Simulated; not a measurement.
An unnamed-code run: InP with a change (holes 1.0×10^22 cm⁻³); PBE (unnamed code; PAW; 420 eV plane waves; scalar-relativistic without spin-orbit coupling).

Input:

Unnamed-code input:
```yaml
crystal:
  lattice:
    - [0, 2.9797663606, 2.9797663606]
    - [2.9797663606, 0, 2.9797663606]
    - [2.9797663606, 2.9797663606, 0]
  atoms:
    - { symbol: P, position: [0.75, 0.75, 0.75] }
    - { symbol: In, position: [0, 0, 0] }
basis: { ecutwfc: 420, ecutrho_ratio: 4, xc_grid: 2, fft_grid_basis: typed }
kpoints: { mp_grid: { grid: [22, 22, 22] } }
hamiltonian:
  xc: pbe
  dispersion: none
  pseudopotentials: { kind: paw }
total_charge: 0.529147
scf: { occupations: { method: fermi_dirac, width: 0.0259 }, convergence: { dr2_threshold: 0.0000000002 } }
relax: { f_tol: 0.005, max_steps: 30 }
output: { forces: true, stress: true }
checkpoint: { write: state.ck, write_every: 1000 }
```

Output:

```
Relaxation: its limit of steps is 30 (relax.max_steps)
WARN dft: RAYON_NUM_THREADS=1 ignored (pool sized by the plan → 1); use --threads N
Pseudopotentials: kind: paw
Pseudopotential: P, paw, valence charge 5
Pseudopotential: In, paw, valence charge 13
Functional definition: PBE
Crystal: 2 atoms, lattice volume = 52.915 Å³
Basis set: ecut = 420 eV, 1037 PW (Γ), exchange–correlation on 60×60×60 points (8 copies of the dense FFT grid, shifted against one another)
Bands: 13, of which v1, the nominal top of the filled ones, is band 9 counted from 1 (8 counted from 0)
Symmetry: 24 space group operations
Space group: F-43m (ITA 216), of the structure as read, at distance tolerance 3.8e-5 Å
k-points: 328 of 10648 (time reversal used)
Initial density: superposition of atomic densities (neutral atoms scaled as one to the charged cell's electrons …
Initial wavefunctions: pseudopotential atomic-orbital guess
Eigensolver: davidson
Functional: x = pbe(κ = 0.804, μ = 0.2195149727645171), c = pbe(β = 0.06672455060314922)
SCF iter   1: F=—  HF=-6357.950645 eV  |F-HF|=—  |Δ(HF+E_count)|=         —  Δρ=5.48e-2  dr2=2.05e0  ethr=1.77e-3  ⟨swp⟩=6.2  Hψ=28679  notcnv=0
all-band conjugate gradients solve this SCF's bands
preconditioner: auto → LDOS
SCF iter   2: F=—  HF=-6357.302988 eV  |F-HF|=—  |Δ(HF+E_count)|=   6.48e-1  Δρ=4.26e-2  dr2=6.17e-1  ethr=1.77e-3  ⟨swp⟩=4.0  Hψ=13480  notcnv=0  defer=12
SCF iter   3: F=—  HF=-6357.053910 eV  |F-HF|=—  |Δ(HF+E_count)|=   2.49e-1  Δρ=6.67e-3  dr2=2.92e-2  ethr=1.77e-3  ⟨swp⟩=3.0  Hψ=9893  notcnv=0  defer=12
SCF iter   4: F=—  HF=-6357.045600 eV  |F-HF|=—  |Δ(HF+E_count)|=   8.31e-3  Δρ=1.06e-3  dr2=7.25e-4  ethr=1.67e-4  ⟨swp⟩=2.5  Hψ=8712  notcnv=0  defer=12
SCF iter   5: F=—  HF=-6357.045564 eV  |F-HF|=—  |Δ(HF+E_count)|=   3.66e-5  Δρ=1.34e-4  dr2=6.33e-6  ethr=4.15e-6  ⟨swp⟩=2.9  Hψ=8611  notcnv=0  defer=12
SCF iter   6: F=—  HF=-6357.045565 eV  |F-HF|=—  |Δ(HF+E_count)|=   1.42e-6  Δρ=1.19e-5  dr2=8.68e-8  ethr=3.62e-8  ⟨swp⟩=2.0  Hψ=7094  notcnv=0  defer=12
SCF iter   7: F=—  HF=-6357.045565 eV  |F-HF|=—  |Δ(HF+E_count)|=   2.23e-8  Δρ=2.14e-6  dr2=1.65e-9  ethr=4.97e-10  ⟨swp⟩=3.3  Hψ=8305  notcnv=0  defer=12
SCF iter   8: F=-6357.045565 eV  HF=-6357.045565 eV  |F-HF|=1.09e-11  |Δ(HF+E_count)|=  5.88e-10  Δρ=1.90e-7  dr2=1.37e-11  ethr=1.14e-12  ⟨swp⟩=5.4  Hψ=15427  notcnv=0
SCF 1 converged in 8 iterations: F = -6357.045565 eV  dr2 = 1.37e-11
relax step   1: F+E_penalty+E_count = -6357.04556520 eV  Δ(F+E_penalty+E_count) = +0.000e0 eV  max|allowed force component| = 2.868e-16 eV/Å  Δτ_max = 0.0000 Å  (8 SCF iters, accepted)
the relaxation is at rest under the 24 symmetry operations that the run kept from its start: a minimum is not shown …
SCF converged after 8 iterations
Free energy (F): -6357.045565 eV
Harris-Foulkes:  -6357.045565 eV  (|F-HF|=1.09e-11)
Internal energy: -6357.042328 eV  (E = F + TS)
E sigma→0 (E₀):  -6357.043947 eV
Entropy (-TS):   -0.003237 eV (-1.619 meV/atom)
Fermi energy:    5.372569 eV
--- Per-component energies (eV) ---
  E_band       = -65.160429
  E_kinetic    = 305.324304
  E_local      = -1426.299168  (includes V_loc(G=0)·N_el)
  E_nonlocal   = 399.692134
  E_hartree    = 559.995879
  E_xc         = -270.664353
  E_vxc        = -152.123815  (∫ρ·V_xc dr)
  E_paw        = -4724.565607  (= ΣΔE_a)
  E_vpaw       = -311.745730  (= ΣTr[D̂ρ^β])
  E_aug_tail   = 0.000028  (compensation charges beyond the density's cutoff)
  E_ewald      = -1200.525545
  E_smearing   = -0.003237  (= −TS)
  E_closure    = 0.000000  (closes the sum)
  E_deformation_potential = 6.575057  (in the stress; not in F)
  Σ components = -6357.045565   (vs F -6357.045565, Δ=0.00e0)
  [band-id]    e_kinetic+e_local+e_nonlocal+2·e_hartree+e_vxc+e_vpaw+e_augmentation_tail = -65.160490   (vs E_band -65.160429, Δ=-6.11e-5)
--- Forces (eV/Å), atoms counted from 1 ---
  atom   1  P      0.00000000    -0.00000000    -0.00000000
  atom   2  In    -0.00000000     0.00000000    -0.00000000
  max |Σ_I F_I| component: 1.67e-16 eV/Å
--- Stress (GPa, compression-positive) ---
        1.953226      -0.000000      -0.000000
        0.000000       1.953226       0.000000
        0.000000       0.000000       1.953226
  P = ⅓ Tr σ = 1.9532 GPa (19.532 kbar)
  The stress holds the Pulay correction. Without it, at fixed plane waves, as pw.x and ABINIT print it: P = 1.9207 GPa
  The stress includes no estimate of the error left by incomplete SCF convergence: none is made for charged cells with PAW potentials.
--- Band table ---
  band table: none
--- Relaxed structure (1 steps of the walk, 1 accepted, 0 SCFs on fresh bases) ---
  F+E_penalty+E_count = -6357.04556520 eV   max|allowed force component| = 2.868e-16 eV/Å
  atoms:
    - { symbol: P, position: [0.7500000000000001, 0.7500000000000001, 0.7500000000000001] }
    - { symbol: In, position: [0.0, 0.0, 0.0] }
```

Charged cell with a jellium background: band edges are those of the host's band count, and the energy and the stress depend on the choice of the potential's zero, so neither is comparable with the neutral cell's, and the printed pressure is no measure of how the holes would change the volume. Relaxations can't break the symmetry they start with, and stability was not tested.
